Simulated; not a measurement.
Input:

End structure of the (110) surface of rock-salt PbTe in its 1x1 cell (cut with top plane Pb + Te, bottom plane Pb + Te), outermost plane spacing 2.32 Å in the ideal cut:

```yaml
crystal:
  lattice:
    - [4.64655, 0.00000, 0.00000]
    - [0.00000, 6.57122, 0.00000]
    - [0.00000, 0.00000, 28.00000]
  atoms:
    - { symbol: Pb, position: [0.50000, 0.50000, 0.30074] }
    - { symbol: Te, position: [0.50000, 0.00000, 0.28632] }
    - { symbol: Pb, position: [0.00000, 0.00000, 0.35992] }
    - { symbol: Te, position: [0.00000, 0.50000, 0.37303] }
    - { symbol: Pb, position: [0.50000, 0.50000, 0.46893] }
    - { symbol: Te, position: [0.50000, 0.00000, 0.45665] }
    - { symbol: Pb, position: [0.00000, 0.00000, 0.53107] }
    - { symbol: Te, position: [0.00000, 0.50000, 0.54335] }
    - { symbol: Pb, position: [0.50000, 0.50000, 0.64008] }
    - { symbol: Te, position: [0.50000, 0.00000, 0.62697] }
    - { symbol: Pb, position: [0.00000, 0.00000, 0.69926] }
    - { symbol: Te, position: [0.00000, 0.50000, 0.71368] }
```

Set-up: 12 atoms, Pb6Te6, 11.6 Å thick at the start; mesh 6x4x1; 0.025 eV smearing; dipole correction on; all atoms relaxed; start symmetry kept, larger cells not searched; no spin, no spin-orbit, no U.

Q: Estimate the highest filled level below the top vacuum level that PBE returns for this input.

A: 4.78 eV

Q: Give the gap of the slab on its k-mesh at the level PBE.

A: 0.93 eV

Q: Predict the surface energy (mean of both faces) from PBE.

A: 0.24 J/m^2

Q: Give the ionisation potential (bulk valence edge below the top vacuum level) at the level PBE.

A: 6.09 eV
